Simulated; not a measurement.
**Hypothetical diamond Au: response to strain**

The reference is Au in the diamond structure (space group Fd-3m, No. 227; a = 6.024 Å; a hypothetical phase, not in the database extracts checked; relaxed with 0.1 eV smearing). Axes: x, y, z lie along the cube axes.

Strains are applied to the cell and any free atomic positions relax; under biaxial strain the out-of-plane vector relaxes too; under stress the whole cell relaxes.

Method: PBEsol (PAW, no spin-orbit coupling).

Notes on the quantities. energy relative to the base: free energy F.

| case | space group | energy relative to the base | shortest interatomic distance |
|---|---|---|---|
| base | Fd-3m (No. 227) | 0 meV/atom | 2.609 Å |
| biaxial strain −0.70 %, plane normal [001], relaxed out of plane | I4_1/amd (No. 141) | -0.4 meV/atom | 2.611 Å |
| biaxial strain +2.11 %, plane normal [111], relaxed out of plane | R-3m (No. 166) | -0.845 eV/atom | 2.711 Å |
| isotropic strain −1.70 % | Fd-3m (No. 227) | +17 meV/atom | 2.564 Å |
| uniaxial stress, 5 GPa tension along x | I4_1/amd (No. 141) | -0.776 eV/atom | 2.721 Å |
| uniaxial stress, 8 GPa tension along x | I4_1/amd (No. 141) | -0.763 eV/atom | 2.712 Å |
| tensor shear ε_xy = +3.25 % | Imma (No. 74) | -3.6 meV/atom | 2.603 Å |

Stability under load was not tested beyond the relaxation. Under biaxial strain −0.70 %, plane normal [001], relaxed out of plane, biaxial strain +2.11 %, plane normal [111], relaxed out of plane and tensor shear ε_xy = +3.25 % the cell ends below the base's energy or with stress of the wrong sign: the atoms slid into a distortion or the cell is elastically unstable, so the base is not a stable minimum at this level. Under biaxial strain +2.11 %, plane normal [111] (where the layers collapsed along the normal), uniaxial stress, 5 GPa tension along x and uniaxial stress, 8 GPa tension along x the cell changed shape so far that it is another structure.
